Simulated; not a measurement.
A structure of (Cd,Pb)S alloy cell CdPb3S4 (rock salt start) off equilibrium:

```yaml
crystal:
  lattice:
    - [-0.00043, 5.89300, 5.89371]
    - [5.89300, -0.00043, 5.89371]
    - [5.89257, 5.89257, 0.00000]
  atoms:
    - { symbol: Pb, position: [0.00000, 0.00000, 0.00000] }
    - { symbol: Cd, position: [0.00000, 0.00000, 0.50000] }
    - { symbol: Pb, position: [0.00000, 0.50000, 0.00000] }
    - { symbol: Pb, position: [0.00000, 0.50000, 0.50000] }
    - { symbol: Pb, position: [0.50000, 0.00000, 0.00000] }
    - { symbol: Pb, position: [0.50000, 0.00000, 0.50000] }
    - { symbol: Pb, position: [0.50000, 0.50000, 0.00000] }
    - { symbol: Cd, position: [0.50000, 0.50000, 0.50000] }
    - { symbol: S, position: [0.24232, 0.24232, 0.25768] }
    - { symbol: S, position: [0.25768, 0.25768, 0.74233] }
    - { symbol: S, position: [0.25000, 0.75000, 0.26569] }
    - { symbol: S, position: [0.25000, 0.75000, 0.73431] }
    - { symbol: S, position: [0.75000, 0.25000, 0.26569] }
    - { symbol: S, position: [0.75000, 0.25000, 0.73431] }
    - { symbol: S, position: [0.74232, 0.74232, 0.25768] }
    - { symbol: S, position: [0.75768, 0.75768, 0.74232] }
```

Level of theory: PBE (plane waves to 420 eV, PAW). Scalar-relativistic, without spin–orbit coupling. Its k-point mesh 4×4×4, Fermi–Dirac width 0.01 eV.

**Question.** What forces act on the atoms (eV/Å, in the order given), and what is the pressure?

**Answer.** 
| atom | Fx | Fy | Fz |
|---|---|---|---|
| Pb1 | 0.000 | 0.000 | 0.000 |
| Cd2 | 0.000 | 0.000 | 0.000 |
| Pb3 | 0.000 | 0.000 | 0.000 |
| Pb4 | 0.000 | 0.000 | 0.000 |
| Pb5 | 0.000 | 0.000 | 0.000 |
| Pb6 | 0.000 | 0.000 | 0.000 |
| Pb7 | 0.000 | 0.000 | 0.000 |
| Cd8 | 0.000 | 0.000 | 0.000 |
| S9 | 0.000 | 0.000 | -0.052 |
| S10 | 0.000 | 0.000 | 0.052 |
| S11 | 0.050 | 0.050 | 0.000 |
| S12 | -0.050 | -0.050 | 0.000 |
| S13 | 0.050 | 0.050 | 0.000 |
| S14 | -0.050 | -0.050 | 0.000 |
| S15 | 0.000 | 0.000 | -0.052 |
| S16 | 0.000 | 0.000 | 0.052 |

Pressure: -0.16 GPa.
